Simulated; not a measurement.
A computed series for ZnS: element substitutions

Consider ZnS in the zinc blende structure (space group F-43m, No. 216; a = 5.357 Å).

Each row replaces one element on all its sites; cell and atoms are relaxed.

Calculations: PBEsol, scalar-relativistic without spin-orbit coupling, earlier PAW set.

| variant | band gap | lattice parameter a |
|---|---|---|
| base | 2.08 eV | 5.357 Å |
| S → Cl | zero | 6.001 Å |
| S → Se | 1.23 eV | 5.634 Å |
| Zn → Cd | 1.01 eV | 5.825 Å |

No phonon test of stability was made. As relaxed here, ZnCl is a hypothetical phase, not in the database extracts checked. All final runs are without spin polarisation. An odd electron count without spin: ZnCl.
